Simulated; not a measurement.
BeTe held on (001) GaAs takes an in-plane strain of +1.48 % and relaxes by -1.14 % along the normal; a/√2 of the free crystal is 4.005 Å.

Computed with PBE (plane waves to 420 eV, PAW). Scalar-relativistic, without spin–orbit coupling. Its k-point mesh 8×8×6, Fermi–Dirac width 0.01 eV.

Task: Find the Poisson ratio that this response implies and the critical thickness by Matthews and Blakeslee for 60° dislocations in a single layer, h = b (1 − ν/4) [ln(h/b) + 1] / [4π f (1 + ν)].

Result: ε⊥/ε∥ = −2ν/(1 − ν) gives ν = 0.28 (an average over this finite strain). With b = a/√2 = 4.01 Å and f = 0.0148, iteration ends at h ≈ 57 Å. This misfit is between PBE lattice constants. PBE stretches GaAs more than BeTe, so the measured misfit is much smaller and the real critical thickness larger. The formula is an equilibrium bound; grown layers often stay strained beyond it.
